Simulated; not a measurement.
Some atoms of an NVE trajectory of WS2 (2H layers), cell W32S64, started from the crystal [in the run: it stayed crystalline; mean temperature 1380 K (target 1380 K); density 7.60 g/cm³, volume +2 % from the start crystal's; mean pressure 1.0 GPa against a target of 0; under uneven stress (diagonal components 1.4 GPa apart)]; time step 2.0 fs, velocity Verlet. These are PBE + D3(BJ) (plane waves, PAW) values and carry that method's errors. On the run's last frame a denser k-mesh moved the forces by 0.040 eV/Å rms, the static pressure by -0.38 GPa and the free energy by -17 meV/atom, which is about how far such values are converged.

```tsv
atom	mass (u)	x y z (Å)	v (Å/fs)	F (eV/Å)
S16	32.060	1.52892 6.59905 1.71669	0.004667 0.004983 0.005311	-1.1523 0.9602 -0.9552
S19	32.060	1.58188 9.96005 7.63056	0.004729 0.003868 -0.006819	-0.5668 1.2824 1.7615
S25	32.060	4.66434 1.08874 4.96724	-0.004130 0.002840 0.012832	-1.0466 1.2477 -0.4836
S63	32.060	6.39970 7.49387 8.01462	0.005531 0.005713 -0.000363	-2.7986 0.3777 -2.0127
W72	183.840	7.98178 10.41956 3.43376	-0.000797 0.002025 0.003295	-3.4243 -1.2348 -2.2137
S74	32.060	9.52255 1.94235 10.84508	-0.002960 -0.006723 0.000814	-0.6821 0.7514 0.0722
```

Problem. Give their positions one step later.

Solution. x' = x + vΔt + FΔt²/(2m), with 1 eV/(Å·u) = 0.0096485 Å/fs².
| atom | x' y' z' (Å) |
|---|---|
| S16 | 1.53756 6.60959 1.72674 |
| S19 | 1.59099 9.96855 7.61798 |
| S25 | 4.65545 1.09517 4.99261 |
| S63 | 6.40907 7.50552 8.01269 |
| W72 | 7.97983 10.42348 3.44011 |
| S74 | 9.51622 1.92936 10.84675 |
